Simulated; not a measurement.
Faces of fcc Pb, relaxed in 1x1 cells (a = 5.039 Å) without spin–orbit coupling. The slabs are thin: 5 layers for (100) and (111), 7 for (110) and 11 for (211). Energies of thin Pb films vary with thickness, so small differences between faces, and the area shares that follow from them, are rough:

Level of theory: PBE (plane waves to 420 eV, PAW).

```csv
face,γ (J/m²)
(100),0.34
(110),0.34
(111),0.29
(211),0.32
```

Task: In the Wulff construction from these faces alone, which appear on the equilibrium crystal, and with what shares of the area?

Result: (111) 48 %, (211) 38 %, (100) 9 %, (110) 5 %. The area-weighted mean is 0.31 J/m².
